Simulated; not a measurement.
Model: Si(100) 2x1 dimer surface, one row of 4 dimers, 5 layers, bottom layer H-capped and fixed, every top atom capped by H; cell 7.7 x 15.3 Å; two neighbouring H replaced by SH; about 5 Å thick over the host's atoms, 24 atoms held; the lower dihydride is canted and the layers over it are shifted sideways by a few tenths of an Å, alike in all states. Method: PBE-D3(BJ) (plane waves to 420 eV, PAW). Sampling: 2x1x1 k points. The slab states were run without spin polarisation. Results hold for this slab, coverage and mesh. Energies are static: no zero-point or thermal part. Each state was relaxed from one prepared geometry.

One TMB a cell is brought to Si(100)-2x1:H with two SH. Relaxed result near the molecule:

| atom | x (Å) | y (Å) | z (Å) |
|---|---|---|---|
| H(30) | 1.136 | 4.484 | 9.012 |
| H(31) | 4.625 | 4.435 | 9.000 |
| S(62) | 4.654 | 8.386 | 9.689 |
| H(63) | 3.351 | 8.509 | 10.086 |
| H(65) | 8.690 | 7.044 | 9.815 |
| B(a0) | 4.747 | 6.379 | 12.010 |
| C(a1) | 4.816 | 7.638 | 12.954 |
| H(a2) | 3.938 | 8.297 | 12.898 |
| H(a3) | 4.827 | 7.245 | 13.990 |
| H(a4) | 5.729 | 8.240 | 12.847 |
| C(a5) | 6.077 | 5.645 | 11.583 |
| H(a6) | 6.963 | 6.295 | 11.582 |
| H(a7) | 6.273 | 4.853 | 12.330 |
| H(a8) | 6.009 | 5.129 | 10.615 |
| C(a9) | 3.353 | 5.700 | 11.710 |
| H(a10) | 3.244 | 4.835 | 12.390 |
| H(a11) | 2.483 | 6.350 | 11.884 |
| H(a12) | 3.288 | 5.278 | 10.696 |

Problem. What is the adsorption energy against the free TMB and the slab before, and how much of it is dispersion?

Solution. -0.30 eV (negative: bound); the D3 term gives -0.34 eV of it. Its closest contacts to the rest of the cell: H(a8)...H(31) 2.24 Å, H(a12)...H(31) 2.32 Å, H(a6)...H(65) 2.58 Å.

Here TMB is trimethylboron.
